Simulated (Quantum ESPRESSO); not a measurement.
## Several settings converged on ZnNi (P4mm, 2 atoms in the cell)

```yaml
crystal:
  lattice:
    - [2.71006, 0.00000, 0.00000]
    - [0.00000, 2.71006, 0.00000]
    - [0.00000, 0.00000, 3.19786]
  atoms:
    - { symbol: Zn, position: [0.50000, 0.50000, 0.51563] }
    - { symbol: Ni, position: [0.00000, 0.00000, 0.00000] }
```

Base method: LDA (PZ), PSlibrary PAW (LDA) pseudopotentials (plane waves; Quantum ESPRESSO 7.5).

Base settings: ecutwfc = 50 Ry; ecutrho = 300 Ry; occupations = smearing; smearing = fd; degauss = 0.0073499 Ry; potentials = {Zn: Zn.pz-dn-kjpaw_psl.1.0.0.UPF, Ni: Ni.pz-n-kjpaw_psl.1.0.0.UPF}; K_POINTS = automatic 4 4 4 0 0 0; conv_thr = 1e-10 Ry.

The count of work is k-points × plane waves × bands × iterations; it is no time. 

**The cutoff for other potential files**

Level: DFT, LDA (PW92), plane waves, PseudoDojo standard norm-conserving (LDA) pseudopotentials.

In this ladder: ecutrho = default; pseudopotentials = {Zn: Zn.upf, Ni: Ni.upf}.

The second cell is the first with its lattice scaled by 0.98.

The mesh stays at the base's, so the ladder's end is converged at best in this setting alone.

Only quantities that move along the ladder and can be compared are tabulated.

```tsv
ecutwfc	free energy less the last step's (meV/atom)	energy of the compressed cell less the first (meV/atom)	pressure (GPa)	largest difference of a force vector from the last step's (eV/Å)	count of work / last
45 Ry	29289.14	-315.83	-1617.70	0.494	0.12
55 Ry	6848.47	-22.84	-552.86	0.106	0.16
70 Ry	463.53	-28.87	-70.44	0.013	0.23
85 Ry	12.18	-21.01	-12.31	0.000	0.28
100 Ry	0.76	-20.79	-9.61	0.000	0.35
120 Ry	0.49	-20.79	-9.61	0.000	0.47
150 Ry	0.28	-20.79	-9.61	0.000	0.65
200 Ry	0.00	-20.79	-9.61	0.000	1.0
```

Coarsest ecutwfc that holds the forces within 0.01 eV/Å of the last step, with all finer ones: 85 Ry, at 0.28 of the last step's count of work; the step before is off by 0.013 eV/Å.

Coarsest ecutwfc that holds the energy of the compressed cell less the first within 0.5 meV/atom of the last step, with all finer ones: 85 Ry, at 0.28 of the last step's count of work; the step before is off by 8.1 meV/atom.

Coarsest ecutwfc that holds the free energy within 5 meV/atom of the last step, with all finer ones: 100 Ry, at 0.35 of the last step's count of work; the step before is off by 12 meV/atom.

The energy difference between the two cells stays within 1 meV/atom of the last step's from 85 Ry on, the total only from 100 Ry on: much of the error is common to both cells and cancels.

At the lowest cutoff the pressure lies 1610 GPa under the last step's, the usual sign of Pulay stress in an incomplete plane-wave basis.

**The relaxed cell against the cutoff**

On ZnNi (P4/mmm, 2 atoms in the cell): atoms on their sites.

In this ladder: calculation = vc-relax; tprnfor = default; tstress = default. Moved along: ecutrho.

The mesh stays at the base's, so the ladder's end is converged at best in this setting alone.

Only quantities that move along the ladder and can be compared are tabulated.

```csv
ecutwfc,relaxed volume (Å³/atom),relaxation steps
25 Ry,8.835,3
30 Ry,10.108,4
35 Ry,10.851,15
42 Ry,11.004,17
50 Ry,10.996,19
60 Ry,11.071,23
75 Ry,11.082,20
100 Ry,11.090,19
```

Coarsest ecutwfc that holds the relaxed volume within 0.055 Å³/atom of the last step, with all finer ones: 60 Ry; the step before is off by 0.094 Å³/atom.

At the lowest cutoff the cell relaxes to a volume 20 % smaller than at the highest.

On the base run: the starting cell comes from a database of computed structures (which also holds hypothetical and non-ambient phases and stackings), without a prior relaxation at this level. Its lattice was rescaled by up to half a per cent. One atom was moved a little off its site on purpose. Spin polarisation is off. Without a gap this mesh is coarse (it stands for a supercell whose shortest vector is 11 Å).
